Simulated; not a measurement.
Take MoTe₂ in the 2H-MoS2 type structure (space group P6_3/mmc, No. 194; a = 3.5419 Å, c = 14.1820 Å; layered, stacked along the Cartesian z axis) as the base.

All numbers come from DFT with r2SCAN+rVV10, PAW potentials and a 500 eV plane-wave cutoff, no SOC, earlier PAW set.

For the base:

| Property | Value |
|---|---|
| Lattice parameter a | 3.542 Å |

One thing is altered: full substitution Mo → C; the structure is relaxed again.

Question: What does the calculation give for the lattice parameter a after the change?

Answer: The lattice parameter a shrinks by 0.251 Å to 3.291 Å.

Stability against distortions was not tested. As relaxed here, Te2C is a hypothetical phase, not in the database extracts checked. All final runs are without spin polarisation.
